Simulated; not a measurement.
Unnamed-code run on Fe3Si (I4mm, 4 atoms in the cell): self-consistent single point.

Method: PBEsol, harder PAW files (source: dft) made with PBE (plane waves; the unnamed code).

The change in words: lattice scaled by 0.98; basis.ecutwfc: 30.9 Ry → 124.2 Ry; hamiltonian.pseudopotentials: {kind: paw} (the program's default PAW files) → {kind: paw, source: dft}. Reference geometry:
```yaml
crystal:
  lattice:
    - [0.00000, 2.79963, 2.79963]
    - [2.79963, 0.00000, 2.79963]
    - [2.79963, 2.79963, 0.00000]
  atoms:
    - { symbol: Fe, position: [0.75000, 0.75000, 0.75000], spin: 4.0 }
    - { symbol: Fe, position: [0.25000, 0.25000, 0.25000], spin: 4.0 }
    - { symbol: Fe, position: [0.50893, 0.50893, 0.49107], spin: 4.0 }
    - { symbol: Si, position: [0.00000, 0.00000, 0.00000] }
```
(The spins are starting values, not results.)

Reference input (self-consistent single point, DFT, PBEsol, plane waves, default PAW files made with PBE): basis.ecutwfc = 30.9 Ry; kpoints.mp_grid.grid = 6 6 6; hamiltonian.xc = pbesol; hamiltonian.pseudopotentials = {kind: paw} (the program's default PAW files); magnetization.spin_polarized = true; scf.occupations.method = gaussian; scf.occupations.width = 0.0073 Ry. This run's input differs from it in these lines:

Unnamed-code input:
```diff
@@ -3,12 +3,12 @@
   lattice:
-    - [0.00000000, 2.79962700, 2.79962700]
-    - [2.79962700, 0.00000000, 2.79962700]
-    - [2.79962700, 2.79962700, 0.00000000]
+    - [0.00000000, 2.74363400, 2.74363400]
+    - [2.74363400, 0.00000000, 2.74363400]
+    - [2.74363400, 2.74363400, 0.00000000]
   atoms:
-    - { symbol: Fe, position_ang: [4.19944050, 4.19944050, 4.19944050], spin: 4.0 }
-    - { symbol: Fe, position_ang: [1.39981350, 1.39981350, 1.39981350], spin: 4.0 }
-    - { symbol: Fe, position_ang: [2.79962700, 2.79962700, 2.84962834], spin: 4.0 }
+    - { symbol: Fe, position_ang: [4.11545100, 4.11545100, 4.11545100], spin: 4.0 }
+    - { symbol: Fe, position_ang: [1.37181700, 1.37181700, 1.37181700], spin: 4.0 }
+    - { symbol: Fe, position_ang: [2.74363400, 2.74363400, 2.79263530], spin: 4.0 }
     - { symbol: Si, position_ang: [0.00000000, 0.00000000, 0.00000000] }
 basis:
-  ecutwfc: 30.9 Ry
+  ecutwfc: 124.2 Ry
 kpoints:
@@ -17,3 +17,3 @@
   xc: pbesol
-  pseudopotentials: { kind: paw }
+  pseudopotentials: { kind: paw, source: dft }
 magnetization:
```

Output (repeated stretches shortened):

```
SCF iter   1: F=—  HF=-13978.044727 eV  |F-HF|=—  |Δ(HF+E_count)|=         —  Δρ=2.02e-1 (↑2.02e-1 ↓1.61e-1)  dr2=1.16e0  dr2_m=1.22e1  M=5.369 μB ∫|m|=5.633 μB  β_m=0.30  ethr=2.18e-3  ⟨swp⟩=1.0  Hψ=13118  notcnv=0
Mixer restart at iter 1: flushing history
all-band conjugate gradients solve this SCF's bands
preconditioner: auto → Kerker (q_TF=auto, 2.835 Å⁻¹)
spin=Collinear: Kerker preconditioning applied to the charge; magnetization (m = ρ↑ − ρ↓) channel mixes plain (no charge-response kernel on spin).
   [... lines left out ...]
SCF iter  12: F=—  HF=-13976.120758 eV  |F-HF|=—  |Δ(HF+E_count)|=   1.18e-8  Δρ=8.25e-6 (↑2.79e-6 ↓8.25e-6)  dr2=1.74e-8  dr2_m=1.07e-8  M=4.420 μB ∫|m|=4.713 μB  β_m=0.96  ethr=1.78e-10  ⟨swp⟩=2.0  Hψ=3077  notcnv=0  defer=236
SCF iter  13: F=-13976.120758 eV  HF=-13976.120758 eV  |F-HF|=9.58e-9  |Δ(HF+E_count)|=  8.08e-10  Δρ=2.81e-6 (↑1.57e-6 ↓2.81e-6)  dr2=8.99e-9  dr2_m=1.78e-10  M=4.420 μB ∫|m|=4.713 μB  ethr=3.35e-11  ⟨swp⟩=7.6  Hψ=9355  notcnv=0
SCF 1 converged in 13 iterations: F = -13976.120758 eV  dr2 = 8.99e-9
Magnetization: 4.4198 μB (28.2099 up, 23.7901 down)
Absolute magnetization: 4.7127 μB (∫|ρ↑−ρ↓|, with the PAW one-centre terms)
Spin contamination: 0.0672 ħ² per cell (⟨S²⟩ above its minimum at these occupations)
Per-site moments (μB) at R_I (Å): [(1.046812176890937, 0.9685940194207032), (1.046812176890938, 0.9685940194207038), (2.4024465411419187, 0.9685940194207032), (-0.037299442327254434, 0.9801234063582697)]
Free energy (F): -13976.120758 eV
Internal energy: -13976.100910 eV  (E = F + TS)
E sigma→0 (E₀):  -13976.110834 eV
Entropy (-TS):   -0.019848 eV (-4.962 meV/atom)
Fermi energy:    19.768511 eV
--- Forces (eV/Å), atoms counted from 1 ---
  atom   1  Fe     0.00000000    -0.00000000     0.20938177
  atom   2  Fe     0.00000000     0.00000000     0.20938177
   [... lines left out ...]
  atom   4  Si     0.00000000     0.00000000     0.11319844
--- Stress (GPa, compression-positive) ---
        5.310765       0.000000      -0.000000
        0.000000       5.310765       0.000000
       -0.000000       0.000000       5.204507
  P = ⅓ Tr σ = 5.2753 GPa (52.753 kbar)
  The stress holds the Pulay correction. Without it, at fixed plane waves, as pw.x and ABINIT print it: P = 5.2747 GPa
```

The run converged in 13 iterations. Against the reference run the pressure goes from -7.99 to 5.28 GPa, the largest force goes from 0.458 to 0.532 eV/Å and the size of the net moment goes from 1.25 to 1.10 μB/atom.

The starting cell comes from a database of computed structures (which also holds hypothetical and non-ambient phases and stackings), without a prior relaxation at this level. Its lattice was rescaled by up to half a per cent. One atom was moved a little off its site on purpose. For this run, on top of that: lattice scaled by 0.98. The magnetic order is the one reached from the typed start; others were not searched systematically. The unnamed code's pressure includes its estimate of the finite-basis (Pulay) stress.

Cost on one core of a shared machine: roughly 2 min.
